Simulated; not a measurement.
The parent structure is GeTe (space group R3m, No. 160; layered).

```
CELL_PARAMETERS angstrom
      2.09351     1.20869     3.68680
     -2.09351     1.20869     3.68680
      0.00000    -2.41737     3.68680
ATOMIC_POSITIONS crystal
  Ge 0.23184 0.23184 0.23184
  Te 0.76816 0.76816 0.76816
```

Cartesian axes are those of the cell as printed.

The values are results of r2SCAN, scalar-relativistic without spin-orbit coupling, not measurements.

Before the change:

- Pressure: 0.00 GPa
- Shortest interatomic distance: 281.5 pm

Modification: the cell is compressed by 2.08 % along x with no lateral relaxation; the atoms relax in the strained cell.

What does the calculation give for the energy relative to the base, pressure and shortest interatomic distance after the change?

The energy rises by 3.7 meV/atom; the pressure (mean of the normal stresses, compression positive) goes from zero to 0.97 GPa; the shortest interatomic distance drops by 2.23 pm to 279.2 pm.

Whether these cells are dynamically stable was not tested. No dispersion term is included, though the crystal is made of layers, chains or molecules, so its spacings can come out too wide.
